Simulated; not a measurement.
Response to strain in LiC

The parent structure is LiC (space group Immm, No. 71; a = 3.574 Å, b = 4.805 Å, c = 5.305 Å). Axes: x, y, z lie along a, b, c of the conventional cell.

Strains are applied to the cell and any free atomic positions relax; under biaxial strain the out-of-plane vector relaxes too; under stress the whole cell relaxes.

The values are results of DFT with PBEsol, PAW potentials and a 420 eV plane-wave cutoff, scalar-relativistic without spin-orbit coupling, earlier PAW set, not measurements.

Notes on the quantities. pressure: mean of the normal stresses, compression positive; energy relative to the base: free energy F.

```csv
change,band gap,pressure,gap character,volume per atom,energy relative to the base
base,3.16 eV,0.00 GPa,"indirect, W → Γ",11.39 Å³,0 meV/atom
"biaxial strain −0.75 %, plane normal [001], relaxed out of plane",3.10 eV,0.65 GPa,"indirect, W → Γ",11.25 Å³,+0.5 meV/atom
"biaxial strain −0.60 %, plane normal [001], relaxed out of plane",3.11 eV,0.52 GPa,"indirect, W → Γ",11.27 Å³,+0.3 meV/atom
"biaxial strain −0.20 %, plane normal [001], relaxed out of plane",3.15 eV,0.17 GPa,"indirect, W → Γ",11.35 Å³,0.0 meV/atom
isotropic strain −4.52 %,2.86 eV,8.24 GPa,"indirect, W → Γ",9.91 Å³,+34 meV/atom
isotropic strain +0.52 %,3.19 eV,-0.69 GPa,"indirect, W → Γ",11.57 Å³,+0.4 meV/atom
isotropic strain +2.22 %,3.28 eV,-2.65 GPa,"indirect, W → Γ",12.16 Å³,+6.8 meV/atom
uniaxial strain ε_zz = +0.97 %,3.14 eV,-0.36 GPa,"indirect, W → Γ",11.50 Å³,+0.3 meV/atom
"uniaxial stress, 2 GPa tension along x",3.32 eV,–,"indirect, W → Γ",11.64 Å³,+2.0 meV/atom
tensor shear ε_yz = −1.16 %,3.17 eV,0.01 GPa,"indirect, D → Γ",11.39 Å³,+0.4 meV/atom
```

Beyond what the load breaks, stability against distortions was not tested. k-point labels follow each cell's own Brillouin zone.
